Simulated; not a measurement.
**GeS, thickness series**

Take GeS in the GeS type structure (space group Pnma, No. 62; a = 10.6609 Å, b = 3.6812 Å, c = 4.3557 Å; layered, stacked along the Cartesian x axis) as the base.

Free-standing slabs (4 atom(s) a layer) normal to the stacking axis with 15 Å of vacuum; in-plane cell relaxed.

Computed with PBE-D3(BJ) (PAW; 420 eV plane waves; no spin-orbit coupling).

Computed cases, in order: 1 layer; 2 layers; 3 layers; 4 layers.

Problem. Between which two neighbouring cases does the gap turn between direct and indirect?

Solution. Between 1 layer (1.59 eV, indirect, k = (0, 3/8, 0) in the run's primitive reciprocal basis → Γ–X (82 % along)) and 2 layers (1.52 eV, direct at Γ). The whole series: 1 layer: 1.59 eV, indirect, k = (0, 3/8, 0) in the run's primitive reciprocal basis → Γ–X (82 % along); 2 layers: 1.52 eV, direct at Γ; 3 layers: 1.43 eV, direct at Γ; 4 layers: 1.39 eV, direct at Γ.

Whether these cells are dynamically stable was not tested. The D3 term's C6 switches between coordination references near this geometry, which can add small steps to energies. Labels are those of the standard path for the cell's own space group.
